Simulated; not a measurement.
# Computed paths: Mo vacancy in MoP (P-6m2), neutral cell

Defect migration in MoP (P-6m2): Mo vacancy, neutral cell. Calculation: PBE, PAW (plane waves to 420 eV).

Cell of 54 host sites held at the relaxed PBE lattice; a 2×2×2 k-point mesh shifted by half a step along c; Fermi-Dirac width 0.10 eV, spin-restricted; finite-size errors left in. Static, classical nuclei. Forms of the defect that were not tried may lie lower.

Barriers: single points on a 3×3×3 k-point mesh shifted by half a step along c at the bands' geometries (they differ from the bands' own by up to 0.15 eV, and are uncertain by about as much).

```csv
Route,Start site over the lowest site run (eV),Hop (Å),Forward barrier (eV),Backward barrier (eV),Neighbours at the start,Neighbours at the saddle,Saddle order,"Forward, on the band's own sampling (eV)"
one Mo atom jumps into the vacancy from a nearby Mo site,0.00,3.26,3.67,3.67,"2 Mo at 3.19; 2 P at 2.45, 2 P at 2.46, 2 P at 2.48 Å","Mo at 2.67; 2 P at 2.30, P at 2.53, P at 2.55, P at 2.86, P at 2.88 Å","not checked, on a symmetry element",3.58
one Mo atom jumps into the vacancy from a nearby Mo site,0.00,3.17,6.04,6.04,"3 P at 2.41, 3 P at 2.49 Å","2 Mo at 2.82; P at 2.26, P at 2.38, P at 2.50, P at 2.85 Å","not checked, on a symmetry element",5.89
```

Paths come from nudged elastic bands with a climbing image. Of the routes that converged and passed our checks, the lowest saddle point lies 3.67 eV above the lowest of the sites run (one Mo atom jumps into the vacancy from a nearby Mo site); other sites, such as split forms, and other routes may lie lower. A band can be held on a symmetry element, so unchecked saddle points there may be too high.

The whole set of runs took roughly 4 core-hours.
